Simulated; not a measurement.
Starting geometry of a relaxation of a model of amorphous Mo16Si32, as a machine-learned potential (CHGNet) left it. It is a model cell: composition and starting density were chosen by hand, and all elements were melted together.

```xyz
48
Lattice="8.8675 0.0000 0.0000 0.0000 8.8675 0.0000 0.0000 0.0000 8.8675" Properties=species:S:1:pos:R:3 pbc="T T T"
Mo     6.8514     6.2808     2.4053
Mo     7.7278     0.1589     8.4146
Mo     3.8696     7.8851     7.2398
Mo     3.1712     0.8404     0.5050
Mo     8.7346     8.8089     3.8328
Mo     1.5194     6.4270     5.7739
Mo     7.5945     5.9266     5.1748
Mo     5.1046     5.5669     8.7950
Mo     2.3790     7.8275     2.9060
Mo     5.5877     3.4386     6.0277
Mo     2.6498     3.3736     5.7115
Mo     0.6528     3.6724     3.8499
Mo     2.6560     4.6629     1.3809
Mo     7.8369     2.3290     1.7079
Mo     4.4495     0.8784     4.8707
Mo     1.0729     2.7398     8.2838
Si     6.3022     8.0138     4.3354
Si     6.8780     1.6366     4.4123
Si     5.5780     1.6984     0.7019
Si     1.1860     5.4361     8.2598
Si     6.9902     8.8633     2.0279
Si     7.4640     2.6335     7.8633
Si     3.7535     7.2774     4.8749
Si     2.7897     7.0389     0.5045
Si     0.0162     4.6353     1.4386
Si     1.6309     2.4248     1.8712
Si     3.8442     5.3911     6.5699
Si     4.5662     0.2578     2.4947
Si     8.4665     8.1339     6.1691
Si     2.0571     1.3615     4.0678
Si     3.6699     3.3628     8.1695
Si     1.3541     8.2061     7.8071
Si     0.3826     1.8112     5.7892
Si     5.5979     1.0816     7.1433
Si     5.2943     5.4576     4.4361
Si     0.2918     4.2568     6.3478
Si     4.3641     6.3289     2.3472
Si     5.5591     3.8745     1.7119
Si     7.8480     6.4626     0.1212
Si     7.0120     3.8639     3.6968
Si     7.0209     4.9267     7.3853
Si     2.6825     1.2133     6.8827
Si     0.4415     6.2724     3.2817
Si     0.7274     0.2853     1.3114
Si     4.3291     3.1670     3.7065
Si     2.7059     5.2164     3.8447
Si     6.3328     7.2833     7.0011
Si     5.3869     8.0415     0.4183
```

Level of theory: PBE, scalar-relativistic without spin-orbit coupling (plane waves to 420 eV, PAW). Sampling: one k-point at (1/4, 1/4, 1/4); Fermi-Dirac width 0.1 eV; no spin polarisation. One k-point is coarse where levels lie close to the Fermi energy, as here: forces can move by some tenths of an eV/Å on a denser mesh. The cell may change its volume, not its shape.

Bonds are counted up to Mo-Mo 3.78 Å, Mo-Si 3.22 Å, Si-Si 2.74 Å.

What does the relaxation do?

The energy falls by 66 meV/atom in 23 steps, and the largest force component goes from 1.27 to 0.026 eV/Å. Self-consistency was reached. The volume changes by +1.7 %, to 709.4 Å³ (the energy change holds a step of up to some meV/atom where a fresh plane-wave basis is taken at the new cell). Stress components of up to 3.1 GPa stay. Mean coordination at one set of cut-offs (metal atoms count anions alone where O, N, F or Cl are present): Mo 12.81 to 12.94, Si 7.66 to 7.66.

Which 12 atoms move most, and how (Å, apart from the cell's own change and a common shift)?


```
atom     dx     dy     dz
----  -----  -----  -----
Si22  -0.08  -0.36  -0.78
Si32   0.04   0.79   0.18
Si42   0.44   0.28   0.11
Mo14  -0.04  -0.39   0.35
Mo4    0.10   0.48   0.09
Si34   0.02  -0.47  -0.13
Mo1    0.20  -0.34   0.17
Mo16  -0.40   0.03  -0.16
Si25  -0.25  -0.31  -0.16
Si21  -0.05  -0.42   0.01
Si41   0.19  -0.27   0.18
Mo12  -0.04   0.32  -0.18
```
